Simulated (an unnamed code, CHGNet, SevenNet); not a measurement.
Ti5Si3 (P6₃/mcm, No. 193): properties by level of theory

```json
[
 {"level (code)": "CHGNet 0.3.0", "equilibrium lattice constant a (Å)": "7.470", "lattice parameter c (Å)": "5.170"},
 {"level (code)": "CHGNet-r²SCAN", "equilibrium lattice constant a (Å)": "7.483", "lattice parameter c (Å)": "5.098"},
 {"level (code)": "SevenNet-l3i5", "equilibrium lattice constant a (Å)": "7.469", "lattice parameter c (Å)": "5.135"},
 {"level (code)": "LDA (unnamed code)", "equilibrium lattice constant a (Å)": "7.345", "lattice parameter c (Å)": "5.019"}
]
```

The unnamed code's density-functional and Hartree–Fock values are scalar-relativistic unless marked +SOC, with PAW data made under PBE.

Static lattice: no zero-point or thermal effects.

The unnamed code is an electronic-structure program.
